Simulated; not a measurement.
Cell and atoms of amorphous Si₁₆C₂₄N₁₆:

```yaml
crystal:
  lattice:
    - [9.07793, 0.10655, 0.07944]
    - [0.10655, 8.80944, -0.20753]
    - [0.07944, -0.20753, 8.85999]
  atoms:
    - { symbol: Si, position: [0.79519, 0.72840, 0.92123] }
    - { symbol: Si, position: [0.17395, 0.28583, 0.05086] }
    - { symbol: Si, position: [0.70138, 0.21187, 0.21925] }
    - { symbol: Si, position: [0.78986, 0.66742, 0.60424] }
    - { symbol: Si, position: [0.48469, 0.67849, 0.76291] }
    - { symbol: Si, position: [0.32052, 0.84301, 0.59386] }
    - { symbol: Si, position: [0.57769, 0.74085, 0.34558] }
    - { symbol: Si, position: [0.13405, 0.01045, 0.86103] }
    - { symbol: Si, position: [0.42070, 0.98600, 0.40005] }
    - { symbol: Si, position: [0.24528, 0.78183, 0.05190] }
    - { symbol: Si, position: [0.55278, 0.82526, 0.09824] }
    - { symbol: Si, position: [0.71470, 0.19740, 0.72045] }
    - { symbol: Si, position: [0.40371, 0.47510, 0.00997] }
    - { symbol: Si, position: [0.48992, 0.21062, 0.97464] }
    - { symbol: Si, position: [0.56078, 0.47555, 0.46188] }
    - { symbol: Si, position: [0.29919, 0.47770, 0.33474] }
    - { symbol: C, position: [0.71247, 0.02146, 0.90520] }
    - { symbol: C, position: [0.31574, 0.29090, 0.72877] }
    - { symbol: C, position: [0.34362, 0.16499, 0.48656] }
    - { symbol: C, position: [0.99716, 0.75132, 0.94115] }
    - { symbol: C, position: [0.03132, 0.79463, 0.51304] }
    - { symbol: C, position: [0.83551, 0.08766, 0.83687] }
    - { symbol: C, position: [0.42143, 0.68307, 0.97675] }
    - { symbol: C, position: [0.31694, 0.31787, 0.89137] }
    - { symbol: C, position: [0.87127, 0.57007, 0.03944] }
    - { symbol: C, position: [0.43610, 0.99779, 0.17846] }
    - { symbol: C, position: [0.16495, 0.75054, 0.46120] }
    - { symbol: C, position: [0.29831, 0.97866, 0.10224] }
    - { symbol: C, position: [0.11174, 0.68970, 0.18223] }
    - { symbol: C, position: [0.29852, 0.14918, 0.64203] }
    - { symbol: C, position: [0.86559, 0.37397, 0.69566] }
    - { symbol: C, position: [0.00054, 0.65869, 0.07168] }
    - { symbol: C, position: [0.16106, 0.64428, 0.32971] }
    - { symbol: C, position: [0.37411, 0.39061, 0.62758] }
    - { symbol: C, position: [0.52540, 0.13216, 0.15955] }
    - { symbol: C, position: [0.66848, 0.28884, 0.42453] }
    - { symbol: C, position: [0.84654, 0.42081, 0.07347] }
    - { symbol: C, position: [0.37027, 0.33035, 0.47063] }
    - { symbol: C, position: [0.95544, 0.30073, 0.12484] }
    - { symbol: C, position: [0.70298, 0.36344, 0.07952] }
    - { symbol: N, position: [0.68759, 0.20208, 0.53597] }
    - { symbol: N, position: [0.12388, 0.81791, 0.90187] }
    - { symbol: N, position: [0.88741, 0.49526, 0.64956] }
    - { symbol: N, position: [0.90432, 0.18593, 0.19317] }
    - { symbol: N, position: [0.45568, 0.58825, 0.34141] }
    - { symbol: N, position: [0.58273, 0.09363, 0.83769] }
    - { symbol: N, position: [0.97821, 0.09920, 0.83655] }
    - { symbol: N, position: [0.47494, 0.50584, 0.65082] }
    - { symbol: N, position: [0.21070, 0.08213, 0.03734] }
    - { symbol: N, position: [0.68115, 0.70178, 0.76151] }
    - { symbol: N, position: [0.91030, 0.81341, 0.57298] }
    - { symbol: N, position: [0.29030, 0.40236, 0.15496] }
    - { symbol: N, position: [0.25654, 0.01273, 0.70471] }
    - { symbol: N, position: [0.70150, 0.89486, 0.99636] }
    - { symbol: N, position: [0.58366, 0.39343, 0.99348] }
    - { symbol: N, position: [0.69724, 0.62523, 0.44682] }
```

Methods: PBE, scalar-relativistic without spin-orbit coupling; r2SCAN, scalar-relativistic without spin-orbit coupling; HSE06, scalar-relativistic without spin-orbit coupling. Neutral PBE cell, which sets geometry, pressure and energy: sampling: a 2×2×2 Γ-centred mesh; Fermi-Dirac width 0.02 eV; no spin polarisation. Exact exchange is cut at the faces of this 9 Å cell, which leaves hybrid gaps a finite-size error.

It comes from a melt-quench run on a machine-learned potential (CHGNet), relaxed afterwards by DFT. N atoms were pushed apart under 1.9 Å during the dynamics, to hinder bonds among them. The hot cell started wider than the set density and was brought back towards it in steps. It is the lowest in DFT energy of 2 quenches. It is a model cell: composition and starting density were chosen by hand, and all elements were melted together. No dispersion term was used. Its density started from a set value of 2.10 and ended at 2.26 g/cm³. The simulated quench (nominally 470 K/ps over its main leg) is rapid and tends to freeze in more defects than a deposited or slowly cooled glass has. A cell of this size samples the disorder only roughly. Volume and shape were free in the relaxation.

Task: Give the pressure, the energy against reference phases and the spacing of the highest filled and lowest empty levels.

Result: 
- Pressure on a 2×2×2 Γ-centred mesh = 0.01 GPa
- Largest force and stress component on that mesh (the relaxation ran on the zone centre alone) = 0.40 eV/Å and 0.3 GPa
- Energy relative to beta Si3N4 + graphite + 6H silicon carbide (lowest mix at this level among the phases computed, not always the ambient ones) = 0.827 eV/atom
- Gap on a 2×2×2 Γ-centred mesh (PBE) = 0.29 eV
- Gap at the zone centre (PBE) = 0.41 eV
- Gap at the zone centre (r2SCAN) = 0.47 eV
- Gap at the zone centre (HSE06) = 0.89 eV
- Distance between the nearest levels spread over more than a fifth of the atoms or a third of the atoms of their main element (six at least) (PBE, zone centre) = 0.41 eV

Task: At PBE and the zone centre, how localised are the states just below and above the Fermi level (participation number: the atoms over which a state spreads)?

Result: The highest filled state is spread over 24.1 atoms' worth, largest on N47, with weights by element (charge in smoothed Voronoi cells) C 0.54, N 0.30, Si 0.16. The lowest empty state is spread over 13.1 atoms' worth, largest on C33, with weights by element (charge in smoothed Voronoi cells) C 0.61, Si 0.22, N 0.17.

So small a spacing is comparable with the bands' dispersion over the mesh, so it is a value of this cell and mesh.

Neighbours within Si-Si 2.60 Å, Si-C 2.19 Å, Si-N 2.06 Å, C-C 1.78 Å, C-N 1.64 Å, N-N 1.70 Å count as bonded. Two cations that share two anions don't count as bonded, nor two that share one unless they lie closer than Si-Si 2.38 Å, Si-C 2.00 Å, C-C 1.63 Å.

A PBE run started with 1 μB on atoms that lack a bond or may hold spare charge lost its moments; other starts weren't tried.
